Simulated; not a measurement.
Input for (CdS)12/(MgSe)4 wurtzite (0001) superlattice on CdS (MgSe held in this type, which need not be the stable form):

Input:
```yaml
crystal:
  lattice:
    - [4.19629203, 0.0, 0.0]
    - [-2.098146015, 3.634095501, 0.0]
    - [0.0, 0.0, 54.720141941]
  atoms:
    - { symbol: Cd, position: [0.3333333, 0.6666667, 0.0] }
    - { symbol: S, position: [0.3333333, 0.6666667, 0.0469247] }
    - { symbol: Cd, position: [0.6666667, 0.3333333, 0.0623998] }
    - { symbol: S, position: [0.6666667, 0.3333333, 0.1093245] }
    - { symbol: Cd, position: [0.3333333, 0.6666667, 0.1247997] }
    - { symbol: S, position: [0.3333333, 0.6666667, 0.1717244] }
    - { symbol: Cd, position: [0.6666667, 0.3333333, 0.1871995] }
    - { symbol: S, position: [0.6666667, 0.3333333, 0.2341242] }
    - { symbol: Cd, position: [0.3333333, 0.6666667, 0.2495994] }
    - { symbol: S, position: [0.3333333, 0.6666667, 0.2965241] }
    - { symbol: Cd, position: [0.6666667, 0.3333333, 0.3119992] }
    - { symbol: S, position: [0.6666667, 0.3333333, 0.3589239] }
    - { symbol: Cd, position: [0.3333333, 0.6666667, 0.3743991] }
    - { symbol: S, position: [0.3333333, 0.6666667, 0.4213238] }
    - { symbol: Cd, position: [0.6666667, 0.3333333, 0.4367989] }
    - { symbol: S, position: [0.6666667, 0.3333333, 0.4837236] }
    - { symbol: Cd, position: [0.3333333, 0.6666667, 0.4991988] }
    - { symbol: S, position: [0.3333333, 0.6666667, 0.5461235] }
    - { symbol: Cd, position: [0.6666667, 0.3333333, 0.5615986] }
    - { symbol: S, position: [0.6666667, 0.3333333, 0.6085233] }
    - { symbol: Cd, position: [0.3333333, 0.6666667, 0.6239985] }
    - { symbol: S, position: [0.3333333, 0.6666667, 0.6709232] }
    - { symbol: Cd, position: [0.6666667, 0.3333333, 0.6863983] }
    - { symbol: S, position: [0.6666667, 0.3333333, 0.733323] }
    - { symbol: Mg, position: [0.3333333, 0.6666667, 0.7488479] }
    - { symbol: Se, position: [0.3333333, 0.6666667, 0.7960738] }
    - { symbol: Mg, position: [0.6666667, 0.3333333, 0.8116483] }
    - { symbol: Se, position: [0.6666667, 0.3333333, 0.8588743] }
    - { symbol: Mg, position: [0.3333333, 0.6666667, 0.8744488] }
    - { symbol: Se, position: [0.3333333, 0.6666667, 0.9216747] }
    - { symbol: Mg, position: [0.6666667, 0.3333333, 0.9372492] }
    - { symbol: Se, position: [0.6666667, 0.3333333, 0.9844752] }
basis:
  ecutwfc: 420
  ecutrho_ratio: 4
  xc_grid: 2
kpoints:
  mp_grid: { grid: [9, 9, 1] }
hamiltonian:
  xc: pbe
  dispersion: none
  pseudopotentials: { kind: paw }
scf:
  n_extra_bands: 27
  occupations: { method: fermi_dirac, width: 0.01 }
output:
  forces: true
  stress: true
  eigenstates:
    kpoints:
      - [0, 0, 0]
      - [0, 0, 0.5]
      - [0.333333333333, 0.333333333333, 0]
      - [0.5, 0, 0]
    e_range: [-4.0, 6.0]
    localisation: true
relax:
  f_tol: 0.02
  max_steps: 60
  cell: { fix: [a, b, angles], stress_tol: 0.08 }
```

Computed with PBE (plane waves to 420 eV, PAW). Spin–orbit coupling is left out. Its k-point mesh 9×9×1, Fermi–Dirac width 0.01 eV.

What does the end of the output print (band table and long remarks left out, numbers rounded to eight decimals)?


```
SCF converged after 6 iterations
Free energy (F): -139475.694621 eV
Harris-Foulkes:  -139475.694621 eV  (|F-HF|=3.49e-10)
Internal energy: -139475.694621 eV  (E = F + TS)
E sigma→0 (E₀):  -139475.694621 eV
Fermi energy:    6.551047 eV
--- Per-component energies (eV) ---
  E_band       = -9353.063712
  E_kinetic    = 8113.001608
  E_local      = -71538.381938  (includes V_loc(G=0)·N_el)
  E_nonlocal   = -1258.242636
  E_hartree    = 32679.459405
  E_xc         = -3817.044770
  E_vxc        = -4248.003667  (∫ρ·V_xc dr)
  E_paw        = -65020.507654  (= ΣΔE_a)
  E_vpaw       = -5780.354593  (= ΣTr[D̂ρ^β])
  E_aug_tail   = -0.002170  (compensation charges beyond the density's cutoff)
  E_ewald      = -38633.976467
  E_smearing   = 0.000000  (= −TS)
  E_closure    = 0.000000  (closes the sum)
  Σ components = -139475.694621   (vs F -139475.694621, Δ=0.00e0)
--- Forces (eV/Å), atoms counted from 1 ---
  atom   1  Cd     0.00000000     0.00000000     0.00703611
  atom   2  S      0.00000000     0.00000000     0.00339681
  atom   3  Cd     0.00000000    0.00000000    -0.00407485
  atom   4  S      0.00000000    0.00000000     0.00559985
  atom   5  Cd     0.00000000     0.00000000    -0.00402690
  atom   6  S      0.00000000     0.00000000     0.00393633
  atom   7  Cd    0.00000000    0.00000000    -0.00326261
  atom   8  S      0.00000000    0.00000000     0.00504326
  atom   9  Cd    0.00000000     0.00000000    -0.00256305
  atom  10  S     0.00000000     0.00000000     0.00546822
  atom  11  Cd     0.00000000    0.00000000    -0.00240200
  atom  12  S      0.00000000    0.00000000     0.00542064
  atom  13  Cd     0.00000000     0.00000000    -0.00255712
  atom  14  S      0.00000000     0.00000000     0.00502407
  atom  15  Cd     0.00000000    0.00000000    -0.00290253
  atom  16  S      0.00000000    0.00000000     0.00430603
  atom  17  Cd     0.00000000     0.00000000    -0.00341783
  atom  18  S      0.00000000     0.00000000     0.00319413
  atom  19  Cd     0.00000000    0.00000000    -0.00408566
  atom  20  S      0.00000000    0.00000000     0.00223762
  atom  21  Cd    0.00000000     0.00000000    -0.00459172
  atom  22  S      0.00000000     0.00000000     0.00243284
  atom  23  Cd     0.00000000    0.00000000    -0.00447393
  atom  24  S      0.00000000    0.00000000    -0.01032669
  atom  25  Mg     0.00000000     0.00000000     0.01371430
  atom  26  Se     0.00000000     0.00000000    -0.00386264
  atom  27  Mg     0.00000000    0.00000000    -0.00422348
  atom  28  Se     0.00000000    0.00000000     0.00580050
  atom  29  Mg    0.00000000     0.00000000    -0.00485344
  atom  30  Se     0.00000000     0.00000000     0.00583992
  atom  31  Mg     0.00000000    0.00000000    -0.00350146
  atom  32  Se     0.00000000    0.00000000    -0.01332499
  max |Σ_I F_I| component: 2.98e-7 eV/Å
--- Stress (GPa, compression-positive) ---
        0.260783       0.000000      0.000000
        0.000000       0.260783      0.000000
       0.000000      0.000000       0.014201
  P = ⅓ Tr σ = 0.1786 GPa (1.786 kbar)
--- Relaxed structure (3 steps of the walk, 3 accepted, 1 SCFs on fresh bases) ---
  F+E_penalty+E_count = -139475.69462117 eV   max|allowed force component| = 1.371e-2 eV/Å   (the final SCF, on the basis selected at the relaxed cell)
  cell:  # Å, volume = 836.7133 Å³
    - [4.19629203, 0.0, 0.0]
    - [-2.09814602, 3.63409550, 0.0]
    - [0.0, 0.0, 54.86742943]
  atoms:
    - { symbol: Cd, position: [0.33333333, 0.66666667, 0.00191633] }
    - { symbol: S, position: [0.33333333, 0.66666667, 0.04860410] }
    - { symbol: Cd, position: [0.66666667, 0.33333333, 0.06394647] }
    - { symbol: S, position: [0.66666667, 0.33333333, 0.11079158] }
    - { symbol: Cd, position: [0.33333333, 0.66666667, 0.12613996] }
    - { symbol: S, position: [0.33333333, 0.66666667, 0.17299017] }
    - { symbol: Cd, position: [0.66666667, 0.33333333, 0.18833357] }
    - { symbol: S, position: [0.66666667, 0.33333333, 0.23518649] }
    - { symbol: Cd, position: [0.33333333, 0.66666667, 0.25053734] }
    - { symbol: S, position: [0.33333333, 0.66666667, 0.29739785] }
    - { symbol: Cd, position: [0.66666667, 0.33333333, 0.31276205] }
    - { symbol: S, position: [0.66666667, 0.33333333, 0.35963148] }
    - { symbol: Cd, position: [0.33333333, 0.66666667, 0.37500973] }
    - { symbol: S, position: [0.33333333, 0.66666667, 0.42188743] }
    - { symbol: Cd, position: [0.66666667, 0.33333333, 0.43727715] }
    - { symbol: S, position: [0.66666667, 0.33333333, 0.48416109] }
    - { symbol: Cd, position: [0.33333333, 0.66666667, 0.49955711] }
    - { symbol: S, position: [0.33333333, 0.66666667, 0.54644408] }
    - { symbol: Cd, position: [0.66666667, 0.33333333, 0.56183826] }
    - { symbol: S, position: [0.66666667, 0.33333333, 0.60872373] }
    - { symbol: Cd, position: [0.33333333, 0.66666667, 0.62409821] }
    - { symbol: S, position: [0.33333333, 0.66666667, 0.67098069] }
    - { symbol: Cd, position: [0.66666667, 0.33333333, 0.68647513] }
    - { symbol: S, position: [0.66666667, 0.33333333, 0.73329767] }
    - { symbol: Mg, position: [0.33333333, 0.66666667, 0.74572629] }
    - { symbol: Se, position: [0.33333333, 0.66666667, 0.79310245] }
    - { symbol: Mg, position: [0.66666667, 0.33333333, 0.80906333] }
    - { symbol: Se, position: [0.66666667, 0.33333333, 0.85639666] }
    - { symbol: Mg, position: [0.33333333, 0.66666667, 0.87239499] }
    - { symbol: Se, position: [0.33333333, 0.66666667, 0.91973002] }
    - { symbol: Mg, position: [0.66666667, 0.33333333, 0.93567222] }
    - { symbol: Se, position: [0.66666667, 0.33333333, 0.98309454] }
```

Cost: around 17 core-minutes (rough).
